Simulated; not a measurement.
Starting geometry of a relaxation of a model of amorphous In$_{9}$Ga$_{9}$Zn$_{9}$O$_{36}$H$_{2}$, as a machine-learned potential (CHGNet) left it. It is a model cell: composition and starting density were chosen by hand, and all elements were melted together. Formal charges leave 2 electrons over.

```
CELL_PARAMETERS angstrom
      9.30303     0.00000     0.00000
      0.00000     9.30303     0.00000
      0.00000     0.00000     9.30303
ATOMIC_POSITIONS crystal
  In 0.64999 0.85019 0.14525
  In 0.84812 0.10056 0.70024
  In 0.00148 0.05254 0.03622
  In 0.18891 0.36903 0.15122
  In 0.85471 0.54357 0.65315
  In 0.54157 0.56241 0.94396
  In 0.90911 0.79618 0.85773
  In 0.52195 0.93463 0.81552
  In 0.50344 0.50099 0.27280
  Ga 0.31905 0.23991 0.43356
  Ga 0.06068 0.34425 0.54322
  Ga 0.18475 0.02459 0.65815
  Ga 0.50348 0.61947 0.58734
  Ga 0.20910 0.65991 0.73163
  Ga 0.91726 0.85468 0.46900
  Ga 0.66848 0.31360 0.47095
  Ga 0.87900 0.30197 0.24187
  Ga 0.38416 0.03763 0.16085
  Zn 0.61760 0.96858 0.46365
  Zn 0.17294 0.61022 0.41816
  Zn 0.87818 0.42568 0.96109
  Zn 0.62996 0.22935 0.04667
  Zn 0.35539 0.26796 0.81121
  Zn 0.11714 0.98947 0.32130
  Zn 0.36500 0.85073 0.46284
  Zn 0.91019 0.67039 0.19464
  Zn 0.26554 0.74175 0.04875
  O  0.11411 0.68132 0.90425
  O  0.34349 0.05980 0.78433
  O  0.21042 0.94117 0.11964
  O  0.04855 0.76484 0.34165
  O  0.03471 0.00913 0.81798
  O  0.99623 0.03176 0.53159
  O  0.04085 0.17159 0.22631
  O  0.47098 0.36081 0.46245
  O  0.34143 0.54358 0.11354
  O  0.66545 0.61898 0.15703
  O  0.76786 0.89094 0.34580
  O  0.27503 0.04355 0.45410
  O  0.96868 0.47166 0.15555
  O  0.35343 0.22403 0.22123
  O  0.17944 0.39568 0.38113
  O  0.67485 0.31569 0.25909
  O  0.52757 0.34438 0.90636
  O  0.66941 0.51637 0.53850
  O  0.17092 0.34223 0.91987
  O  0.78275 0.58366 0.86683
  O  0.47203 0.77453 0.97334
  O  0.21335 0.82137 0.62009
  O  0.66339 0.14267 0.57210
  O  0.21193 0.24616 0.62681
  O  0.38572 0.63968 0.42138
  O  0.88399 0.84911 0.07880
  O  0.84245 0.23103 0.03341
  O  0.74311 0.96009 0.83777
  O  0.08413 0.54081 0.61254
  O  0.53666 0.82200 0.60836
  O  0.88284 0.33314 0.44884
  O  0.87079 0.76405 0.63556
  O  0.54503 0.04018 0.04119
  O  0.93912 0.31662 0.74337
  O  0.38935 0.56845 0.74362
  O  0.48302 0.91963 0.29382
  H  0.17225 0.44568 0.89733
  H  0.03035 0.30563 0.80165
```

All values below come from PBE, scalar-relativistic without spin-orbit coupling (plane waves to 420 eV, PAW). Sampling: the zone centre alone; Fermi-Dirac width 0.02 eV; no spin polarisation. The cell is held.

Bonds are counted up to In-In 3.12 Å, In-Ga 2.90 Å, In-Zn 2.90 Å, In-O 2.86 Å, In-H 2.08 Å, Ga-Ga 2.68 Å, Ga-Zn 2.68 Å, Ga-O 2.32 Å, Ga-H 1.84 Å, Zn-Zn 2.68 Å, Zn-O 2.50 Å, Zn-H 1.84 Å, O-O 1.58 Å, O-H 1.16 Å, H-H 0.90 Å. Two cations that share two anions don't count as bonded, nor two that share one unless they lie closer than In-In 3.04 Å, In-Ga 2.82 Å, In-Zn 2.82 Å, Ga-Ga 2.61 Å, Ga-Zn 2.61 Å, Zn-Zn 2.61 Å.

Q: What does the relaxation do?

A: The energy falls by 5 meV/atom in 16 steps, and the largest force component goes from 0.39 to 0.025 eV/Å. The calculation finished and met its thresholds. Stress components of up to 5.8 GPa stay. Mean coordination at one set of cut-offs (metal atoms count anions alone where O, N, F or Cl are present): In 5.56 to 5.67, Ga 4.67 to 4.67, Zn 4.22 to 4.22, O 3.67 to 3.69, H 1.00 to 1.00.

Q: Which 6 atoms move most, and how (Å, apart from the cell's own change and a common shift)?

A: 
| atom | dx | dy | dz |
|---|---|---|---|
| Zn21 | -0.52 | 0.49 | 0.53 |
| O38 | 0.15 | -0.66 | 0.07 |
| Zn19 | 0.25 | -0.29 | -0.03 |
| Zn26 | 0.16 | 0.26 | 0.17 |
| H65 | -0.31 | 0.10 | 0.12 |
| O37 | -0.13 | -0.22 | -0.19 |
